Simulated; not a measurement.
Migration barriers of dopant-vacancy pairs in metallic hosts: PBE bands (plane waves to 420 eV, PAW, climbing-image NEB) beside r2SCAN single points (500 eV) at the PBE geometries. Forward barriers of single hops from the lowest site run, static nuclei, no finite-size correction. The rows are a random draw from the bands that converged and passed our checks of state and shape. Saddle orders were checked for a part of the study's bands only and are not shown. Vacancies start on their lattice site; split forms were not set up. Spin-orbit coupling is left out.

```csv
Defect,Route,"Hop (Å), direction in the unit cell","End over start, densest mesh run (eV)",Cell and PBE mesh,r2SCAN k-points,PBE (eV)
"Al-vacancy pair (Al on Cu, Cu vacant) in fcc Cu, charge 0",a nearby Cu jumps into the vacancy (Al-vacancy distance between ideal sites 2.57 → 4.45 Å),"2.50 along (0.49, -0.49, 0.00)",0.05,"32 sites, 3×3×3 shifted",same mesh,0.77
"Al-vacancy pair (Al on Cu, Cu vacant) in fcc Cu, charge 0",a nearby Cu jumps into the vacancy (Al-vacancy distance between ideal sites 2.57 → 5.13 Å),"2.49 along (0.00, -0.48, -0.48)",0.05,"32 sites, 3×3×3 shifted",same mesh,0.78
"Al-vacancy pair (Al on Cu, Cu vacant) in fcc Cu, charge 0",Al changes places with the vacancy (Al-vacancy distance between ideal sites 2.57 Å throughout),"2.43 along (0.00, 0.47, 0.47)",0.00,"32 sites, 3×3×3 shifted",same mesh,0.61
"Al-vacancy pair (Al on Rh, Rh vacant) in fcc Rh, charge 0",a nearby Rh jumps into the vacancy (Al-vacancy distance between ideal sites 2.71 Å throughout),"2.69 along (-0.50, 0.50, 0.00)",0.00,"32 sites, 2×2×2 shifted",same mesh,1.59
"Zr-vacancy pair (Zr on Cu, Cu vacant) in fcc Cu, charge 0",a nearby Cu jumps into the vacancy (Zr-vacancy distance between ideal sites 2.57 → 3.63 Å),"2.44 along (0.00, -0.45, 0.50)",0.42,"32 sites, 3×3×3 shifted",same mesh,0.84
"Ta-vacancy pair (Ta on Mo, Mo vacant) in bcc Mo, charge 0",a nearby Mo jumps into the vacancy (Ta-vacancy distance between ideal sites 2.74 → 4.47 Å),"2.69 along (-0.49, 0.50, -0.49)",0.00,"36 sites, 2×2×3 shifted",same mesh,1.26
"Ru-vacancy pair (Ru on Ag, Ag vacant) in fcc Ag, charge 0",a nearby Ag jumps into the vacancy (Ru-vacancy distance between ideal sites 2.93 Å throughout),"2.76 along (-0.47, 0.47, 0.00)",0.00,"32 sites, 2×2×2 shifted",same mesh,0.47
"Os-vacancy pair (Os on Cu, Cu vacant) in fcc Cu, charge 0",Os changes places with the vacancy (Os-vacancy distance between ideal sites 2.57 Å throughout),"2.49 along (0.00, 0.48, 0.48)",0.00,"32 sites, 2×2×2 shifted",same mesh,1.28
```

Question: What does r2SCAN give for each row, and how does it differ from PBE over these rows?

Answer: In the order of the rows: 0.77, 0.79, 0.64, 1.55, 0.86, 1.34, 0.43, 1.34 eV. Against PBE it lies higher in 3 of 8 rows and lower in 2 (differences over 0.03 eV). The mean difference is +0.02 eV (median +0.02) and the mean size 0.04 eV; the largest, +0.08 eV, is in row 6.
